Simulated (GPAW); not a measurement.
**Predicting one run from its neighbours: the energy of slabs against their depth, a (001) slab of KBr (cut from a parent of space group no. 225; 4 atoms in the cell)**

```xyz
4
Lattice="4.6436 0.0000 0.0000 -4.6436 4.6436 0.0000 0.0000 0.0000 17.2835" Properties=species:S:1:pos:R:3 pbc="T T T"
Br    -2.3218     2.3218    10.2835
Br     0.0000     0.0000     7.0000
K      0.0000     0.0000    10.2835
K     -2.3218     2.3218     7.0000
```
(The smallest cell of the table.)

Method of the run: PBE, GPAW PAW datasets PBE (gpaw-data 1.0.1) (plane waves; GPAW 25.7.0).

Base settings: mode = pw; ecut = 600 eV; xc = PBE; kpts = 3 3 1; mesh shift (steps) = 0 0 0; occupations.name = fermi-dirac; occupations.width = 0.01 eV; nbands = -8; convergence.density = 1e-05 e/electron; convergence.energy = 1e-05 eV/electron.

The starting cell has typed, rounded lattice constants, without a prior relaxation at this level. The slab is cut from that crystal, and its faces are unrelaxed. Its lattice was rescaled by up to half a per cent. Spin polarisation is off, though cut faces can carry moments.

Deep slabs follow E = 2Aγ + N·e, so a straight line through E against N gives the surface energy without a separate bulk run; a round N·e is taken off to keep the numbers short. The area A is 21.563 Å².

| atoms N | E − N·(-3.173 eV) (eV) |
|---|---|
| 4 | 0.2029 |
| 8 | ? |
| 12 | 0.1034 |
| 16 | 0.0526 |
| 20 | 0.0019 |

Q: Fit the line to the 4 rows given and predict the withheld one.

A: Means: x̄ = 13.000, ȳ = 0.090200. Σ(x − x̄)(y − ȳ) = -1.758 and Σ(x − x̄)² = 140.0, so b = -0.01256 and a = ȳ − b·x̄ = 0.25348; γ = a/2A = 0.094 J/m² (unrelaxed) and e = -3.1856 eV per atom. The largest residual of the fitted rows is 0.00064. At x = 8 the line gives 0.1530 eV. The run gave 0.1541 eV, a miss of 0.0011 eV. The rows were chosen because the form fits them, the withheld one included, so this shows the method and is no test of the form.
